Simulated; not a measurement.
The parent structure is Se (space group P3_121, No. 152; a = 4.5345 Å, c = 5.0415 Å; made of chains). Axes: x lies along a and z along c of the hexagonal cell.

Level of theory: PBE, no spin-orbit coupling.

Base values:

The band gap is 1.04 eV and the smallest direct gap is 1.24 eV.

Perturbation: the symmetric strain tensor [0.0072 -0.0133 -0.0088; -0.0133 0.0186 0.0110; -0.0088 0.0110 -0.0016]; the atoms relax in the strained cell.

Q: Predict the new band gap, energy relative to the base, stress, largest internal atomic displacement and smallest direct gap.

A: The band gap grows by 0.22 eV, from 1.04 eV to 1.26 eV; the energy grows by 1.2 meV/atom; the stress (xx, yy, zz, yz, xz, xy; compression positive) amounts to (-0.09, -0.05, -0.08, -0.16, 0.21, 0.08) GPa; the largest internal atomic displacement comes out as 0.037 Å; the smallest direct gap grows by 0.17 eV to 1.41 eV.

Whether these cells are dynamically stable was not tested. No dispersion term is included, though the crystal is made of layers, chains or molecules, so its spacings can come out too wide.
